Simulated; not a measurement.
A structure of TaSe2 on TaSe2 (TaSe2 trigonal-prismatic (1H); facing atoms over hollows or bridges) off equilibrium:

```
CELL_PARAMETERS angstrom
      3.43743     0.00000     0.00000
     -1.71871     2.97690     0.00000
      0.00000     0.00000    28.02000
ATOMIC_POSITIONS crystal
  Se 0.66667 0.33333 0.32120
  Ta 0.33333 0.66667 0.38116
  Se 0.66667 0.33333 0.44111
  Se 0.50000 0.66667 0.55889
  Ta 0.83333 0.33333 0.61884
  Se 0.50000 0.66667 0.67880
```

The numbers are results of PBE+D3(BJ) (plane waves to 420 eV, PAW), not measurements. No spin–orbit coupling; the runs are not spin-polarised. Its k-point mesh 15×15×1, Fermi–Dirac width 0.05 eV. A dipole correction is on.

### Question
What forces act on the atoms (eV/Å, in the order given)?

### Answer
| atom | Fx | Fy | Fz |
|---|---|---|---|
| Se1 | -0.003 | 0.001 | -0.029 |
| Ta2 | -0.002 | -0.002 | 0.113 |
| Se3 | 0.031 | -0.016 | 0.020 |
| Se4 | -0.031 | 0.016 | -0.020 |
| Ta5 | 0.002 | 0.002 | -0.113 |
| Se6 | 0.003 | -0.001 | 0.029 |
